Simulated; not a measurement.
Start from Ag in the fcc (Cu type) structure (space group Fm-3m, No. 225; relaxed with 0.1 eV smearing).

```
Ag
1.0
    0.00000     2.07416     2.07416
    2.07416     0.00000     2.07416
    2.07416     2.07416     0.00000
Ag
1
Direct
  0.00000   0.00000   0.00000
```

Cartesian axes are those of the cell as printed.

Calculations: PBE (PAW; 420 eV plane waves; no SOC).

Strains are applied to the cell and any free atomic positions relax; under biaxial strain the out-of-plane vector relaxes too; under stress the whole cell relaxes.

One change was made to it. Results:

The shortest interatomic distance remains 2.933 Å; the energy grows by 5.3 meV/atom.

Task: Which change produced these results?
(A) strain tensor (xx, yy, zz, yz, xz, xy) = (−2.46, +0.38, +0.91, +1.28, +0.31, −0.76) %
(B) biaxial strain +1.43 %, plane normal [001], relaxed out of plane
(C) uniaxial stress, 3 GPa tension along x
(D) biaxial strain −1.12 %, plane normal [001], relaxed out of plane
(E) uniaxial strain ε_xx = +3.05 %

Result: E, uniaxial strain ε_xx = +3.05 %. For comparison, the energy relative to the base in the other runs: strain tensor (xx, yy, zz, yz, xz, xy) = (−2.46, +0.38, +0.91, +1.28, +0.31, −0.76) % gives +3.8 meV/atom; biaxial strain +1.43 %, plane normal [001], relaxed out of plane gives +1.4 meV/atom; biaxial strain −1.12 %, plane normal [001], relaxed out of plane gives +1.1 meV/atom; uniaxial stress, 3 GPa tension along x gives +9.2 meV/atom.

Beyond what the load breaks, stability against distortions was not tested.
